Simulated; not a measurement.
The parent structure is YN in the rock salt structure (space group Fm-3m, No. 225; a = 4.906 Å). Axes: x, y, z lie along the cube axes.

Structures relaxed with the program, PBE, PAW, cutoff 420 eV, scalar-relativistic without spin-orbit coupling.

Base:

Simulated powder pattern, Cu Kα1, λ = 1.54056 Å (kinematic, ideal powder, no thermal factors, no anomalous dispersion; the 14 strongest lines at most, above 2 %, up to 2θ = 90°):

```json
[
 {"2θ (°)": "31.56", "I/Imax (%)": "100", "hkl": "(111)"},
 {"2θ (°)": "36.60", "I/Imax (%)": "93", "hkl": "(200)"},
 {"2θ (°)": "52.73", "I/Imax (%)": "61", "hkl": "(220)"},
 {"2θ (°)": "62.77", "I/Imax (%)": "45", "hkl": "(311)"},
 {"2θ (°)": "65.90", "I/Imax (%)": "20", "hkl": "(222)"},
 {"2θ (°)": "77.81", "I/Imax (%)": "9.3", "hkl": "(400)"},
 {"2θ (°)": "86.38", "I/Imax (%)": "20", "hkl": "(331)"},
 {"2θ (°)": "89.20", "I/Imax (%)": "27", "hkl": "(420)"}
]
```

Modification: compressive biaxial strain of 3.00 % in the plane normal to [001], as in epitaxy on a mismatched substrate; the out-of-plane cell vector and the atoms relax.

### Question
How do the reflections move or split?

### Answer

Simulated powder pattern, Cu Kα1, λ = 1.54056 Å (kinematic, ideal powder, no thermal factors, no anomalous dispersion; the 14 strongest lines at most, above 2 %, up to 2θ = 90°):

```csv
2θ (°),I/Imax (%),hkl
32.06,100,(111)
35.98,34,(002)
37.78,59,(200)
53.16,42,(202)
54.49,19,(220)
62.23,16,(113)
64.64,28,(311)
67.05,20,(222)
76.30,3.4,(004)
80.70,5.9,(400)
87.32,13,(313)
88.44,9.7,(204)
89.48,6.4,(331)
```

The indices refer to the base's conventional cell; one index is shown for lines that coincide. The space group is now I4/mmm (No. 139).

Stability against distortions was not tested. All final runs are without spin polarisation.
